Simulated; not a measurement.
Start from SrO in the rock salt structure (space group Fm-3m, No. 225; a = 5.195 Å). Axes: x, y, z lie along the cube axes.

One thing is altered: biaxial strain +1.67 %, plane normal [111], relaxed out of plane (Cartesian); in-plane vectors clamped, the third vector and the atoms free.

Level of theory: plane-wave PAW DFT at the PBE level (unnamed code 420 eV), spin-orbit coupling left out.

Question: Give the band edges at the high-symmetry points of the new zone, measured from its valence-band maximum.

Answer: 
```tsv
point	valence edge (eV)	conduction edge (eV)
Γ	0.00	3.59
T	-1.13	6.37
H₂	-0.49	5.82
H₀	-0.49	5.82
L	-0.97	6.27
S₀	-0.52	4.59
S₂	-0.52	4.59
F	-0.13	3.29
```

The gap is 3.29 eV, indirect, Γ → F.

Whether these cells are dynamically stable was not tested. k-point labels follow each cell's own Brillouin zone.
